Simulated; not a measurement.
**CsPbF3: response to strain**

Consider CsPbF3 in the cubic perovskite structure (space group Pm-3m, No. 221; a = 4.8142 Å). Axes: x, y, z lie along the cube axes.

Strains are applied to the cell and any free atomic positions relax; under biaxial strain the out-of-plane vector relaxes too.

Method: PBEsol, no spin-orbit coupling.

Notes on the quantities. energy relative to the base: free energy F; pressure: mean of the normal stresses, compression positive.

```csv
change,gap character,energy relative to the base,pressure
base,–,0 meV/atom,0.01 GPa
"biaxial strain +0.20 %, plane normal [001], relaxed out of plane",direct at A,+0.1 meV/atom,-0.13 GPa
"biaxial strain +0.86 %, plane normal [001], relaxed out of plane",direct at A,+1.1 meV/atom,-0.57 GPa
uniaxial strain ε_xx = +2.18 %,direct at A,+2.8 meV/atom,-0.87 GPa
tensor shear ε_yz = +1.91 %,direct at T,+1.0 meV/atom,0.01 GPa
```

With Pb present, leaving out spin-orbit coupling can change the band edges. No phonon test of stability was made. Many cubic perovskites are stable only at high temperature; tilts and polar distortions were not tested. k-point labels follow each cell's own Brillouin zone.
